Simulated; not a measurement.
Output of an unnamed-code run (abridged):

```
WARN dft: RAYON_NUM_THREADS=1 ignored (pool sized by the plan → 1); use --threads N
basis.fft_grid_basis auto: the FFT boxes are laid along the combinations [[1, 0, 1], [0, 1, 1], [0, 0, 1]] of the cell's own vectors, 4.947, 4.947 and 8.664 Å …
Pseudopotentials: kind: paw
Pseudopotential: Ba, paw, valence charge 10
Pseudopotential: Hf, paw, valence charge 26
Pseudopotential: S, paw, valence charge 6
Crystal: 7 atoms, lattice volume = 193.998 Å³
Basis set: ecut = 420 eV, 3807 PW (Γ), FFT grids on a1+a3, a2+a3, a3
Bands: 42, of which v1, the nominal top of the filled ones, is band 35 counted from 1 (34 counted from 0)
Symmetry: 16 space group operations
Space group: I4/mmm (ITA 139), of the structure as read, at distance tolerance 5.8e-5 Å
k-points: 30 of 216
PAW frozen core: Ba, regenerated for the run's functional, and the local potential with it
PAW frozen core: Hf, regenerated for the run's functional, and the local potential with it
PAW frozen core: S, regenerated for the run's functional, and the local potential with it
Initial density: superposition of atomic densities (neutral atoms: chi_scale 0, normalization atom), corrected by the library's trained network
Initial wavefunctions: pseudopotential atomic-orbital guess
Eigensolver: davidson
Functional: x = slater, c = lda
SCF iter   1: F=—  HF=-30528.050573 eV  |F-HF|=—  |Δ(HF+E_count)|=         —  Δρ=6.13e-3  dr2=1.12e-1  ethr=1.77e-3  ⟨swp⟩=4.9  Hψ=4353  notcnv=0  defer=125
all-band conjugate gradients solve this SCF's bands
preconditioner: auto → Resta (q_TF=auto, 2.302 Å⁻¹)
SCF iter   2: F=—  HF=-30528.025759 eV  |F-HF|=—  |Δ(HF+E_count)|=   2.48e-2  Δρ=2.74e-3  dr2=1.23e-2  ethr=1.60e-4  ⟨swp⟩=2.9  Hψ=1969  notcnv=0  defer=143
SCF iter   3: F=—  HF=-30528.022844 eV  |F-HF|=—  |Δ(HF+E_count)|=   2.91e-3  Δρ=1.12e-3  dr2=2.19e-3  ethr=1.76e-5  ⟨swp⟩=2.4  Hψ=2309  notcnv=0  defer=146
SCF iter   4: F=—  HF=-30528.022267 eV  |F-HF|=—  |Δ(HF+E_count)|=   5.78e-4  Δρ=4.13e-4  dr2=3.29e-4  ethr=3.13e-6  ⟨swp⟩=2.1  Hψ=2309  notcnv=0  defer=146
SCF iter   5: F=—  HF=-30528.022166 eV  |F-HF|=—  |Δ(HF+E_count)|=   1.01e-4  Δρ=1.05e-4  dr2=2.66e-5  ethr=4.70e-7  ⟨swp⟩=2.0  Hψ=2033  notcnv=0  defer=136
SCF iter   6: F=—  HF=-30528.022298 eV  |F-HF|=—  |Δ(HF+E_count)|=   1.32e-4  Δρ=3.46e-5  dr2=2.94e-6  ethr=3.79e-8  ⟨swp⟩=2.0  Hψ=2201  notcnv=0  defer=104
SCF iter   7: F=—  HF=-30528.022299 eV  |F-HF|=—  |Δ(HF+E_count)|=   1.18e-6  Δρ=7.51e-6  dr2=2.34e-7  ethr=4.21e-9  ⟨swp⟩=2.0  Hψ=2213  notcnv=0  defer=104
SCF iter   8: F=-30528.022299 eV  HF=-30528.022299 eV  |F-HF|=8.89e-9  |Δ(HF+E_count)|=   6.99e-8  Δρ=2.43e-6  dr2=1.80e-8  ethr=1.43e-10  ⟨swp⟩=15.3  Hψ=7808  notcnv=0
SCF 1 converged in 8 iterations: F = -30528.022299 eV  dr2 = 1.80e-8
SCF converged after 8 iterations
Free energy (F): -30528.022299 eV
Harris-Foulkes:  -30528.022299 eV  (|F-HF|=8.89e-9)
Internal energy: -30528.022299 eV  (E = F + TS)
E sigma→0 (E₀):  -30528.022299 eV
Fermi energy:    7.188968 eV
--- Per-component energies (eV) ---
  E_band       = -351.376025
  E_kinetic    = 1187.386687
  E_local      = -10329.406627  (includes V_loc(G=0)·N_el)
  E_nonlocal   = -995.753448
  E_hartree    = 4680.020368
  E_xc         = -1017.828328
  E_vxc        = -891.143807  (∫ρ·V_xc dr)
  E_paw        = -19075.345380  (= ΣΔE_a)
  E_vpaw       = 1317.497690  (= ΣTr[D̂ρ^β])
  E_aug_tail   = 0.000000  (compensation charges beyond the density's cutoff)
  E_ewald      = -4980.730635
  E_core_change = 3.635064  (= ΣΔE_core)
  E_smearing   = -0.000000  (= −TS)
  E_closure    = 0.000000  (closes the sum)
  Σ components = -30528.022299   (vs F -30528.022299, Δ=0.00e0)
--- Forces (eV/Å), atoms counted from 1 ---
  atom   1  Ba     0.00000000    -0.00000000     0.09234196
  atom   2  Ba    -0.00000000    -0.00000000    -0.09234196
  atom   3  Hf     0.00000000     0.00000000    -0.00000000
  atom   4  S      0.00000000     0.00000000    -0.00000000
  atom   5  S      0.00000000     0.00000000    -0.00000000
  atom   6  S      0.00000000     0.00000000     0.05645652
  atom   7  S     -0.00000000     0.00000000    -0.05645652
  max |Σ_I F_I| component: 1.39e-17 eV/Å
--- Stress (GPa, compression-positive) ---
       -3.870554       0.000000       0.000000
        0.000000      -3.870554      -0.000000
       -0.000000      -0.000000      -4.285942
  P = ⅓ Tr σ = -4.0090 GPa (-40.090 kbar)
  The stress holds the Pulay correction. Without it, at fixed plane waves, as pw.x and ABINIT print it: P = -4.0198 GPa
--- Band table (eV; the first three rows and the last of 30) ---
  k-point 0: bands = ["-54.5631", "-23.3120", "-23.3120", "-23.1505", "-19.4988", "-19.4803", "-5.7721", "-4.7142", "-4.6185", "-4.6185", "-4.6114", "-4.6114", "-4.5956", "-4.5719", "-4.5719", "-4.5641", "-4.5576", "-4.5535", "-4.5412", "-4.5412", [...]
  k-point 1: bands = ["-54.5630", "-23.3152", "-23.3151", "-23.1503", "-19.4950", "-19.4795", "-5.6122", "-4.9566", "-4.8385", "-4.8239", "-4.6533", "-4.5959", "-4.5881", "-4.5827", "-4.5563", "-4.5561", "-4.5481", "-4.5452", "-4.5419", "-4.1635", [...]
  k-point 2: bands = ["-54.5630", "-23.3213", "-23.3213", "-23.1499", "-19.4878", "-19.4779", "-5.3018", "-5.0454", "-5.0102", "-4.8657", "-4.7203", "-4.6120", "-4.5950", "-4.5936", "-4.5553", "-4.5547", "-4.5472", "-4.5458", "-4.5454", "-3.8344", [...]
  k-point 29: bands = ["-54.5631", "-23.3120", "-23.3120", "-23.1505", "-19.4903", "-19.4887", "-5.8231", "-4.8813", "-4.6527", "-4.6527", "-4.5788", "-4.5788", "-4.5695", "-4.5695", "-4.5641", "-4.5576", "-4.5412", "-4.5412", "-4.5402", "-4.3213", [...]
```

The structure:

```
CELL_PARAMETERS angstrom
     -2.47359     2.47359     7.92650
      2.47359    -2.47359     7.92650
      2.47359     2.47359    -7.92650
ATOMIC_POSITIONS crystal
  Ba 0.35780 0.35780 0.00000
  Ba 0.64220 0.64220 0.00000
  Hf 0.00000 0.00000 0.00000
  S  0.50000 0.00000 0.50000
  S  0.00000 0.50000 0.50000
  S  0.83864 0.83864 0.00000
  S  0.16136 0.16136 0.00000
```

Task: What input produced this log?

Result: Other spellings and defaults could give the same log, and not every line can be read from it. The input that was run (DFT, LDA (PW92), plane waves, default PAW files made with PBE):

Unnamed-code input:
```yaml
# Ba2HfS4
crystal:
  lattice:
    - [-2.473590, 2.473590, 7.926505]
    - [2.473590, -2.473590, 7.926505]
    - [2.473590, 2.473590, -7.926505]
  atoms:
    - { symbol: Ba, position: [0.357800, 0.357800, 0.000000] }
    - { symbol: Ba, position: [0.642200, 0.642200, 0.000000] }
    - { symbol: Hf, position: [0.000000, 0.000000, 0.000000] }
    - { symbol: S, position: [0.500000, 0.000000, 0.500000] }
    - { symbol: S, position: [0.000000, 0.500000, 0.500000] }
    - { symbol: S, position: [0.838640, 0.838640, 0.000000] }
    - { symbol: S, position: [0.161360, 0.161360, 0.000000] }
basis:
  ecutwfc: 420.0
kpoints:
  mp_grid:
    grid: [6, 6, 6]
hamiltonian:
  xc: lda
  pseudopotentials:
    kind: paw
scf:
  occupations:
    method: fixed
output:
  forces: true
  eigenvalues: true
  stress: true
```

The starting cell comes from a database of computed structures (which also holds hypothetical and non-ambient phases and stackings), without a prior relaxation at this level. Spin-orbit coupling is off. With a pressure of about -4 GPa the cell is away from its equilibrium volume at this level. The unnamed code's pressure includes its estimate of the finite-basis (Pulay) stress.

The unnamed code is a program for electronic structure.
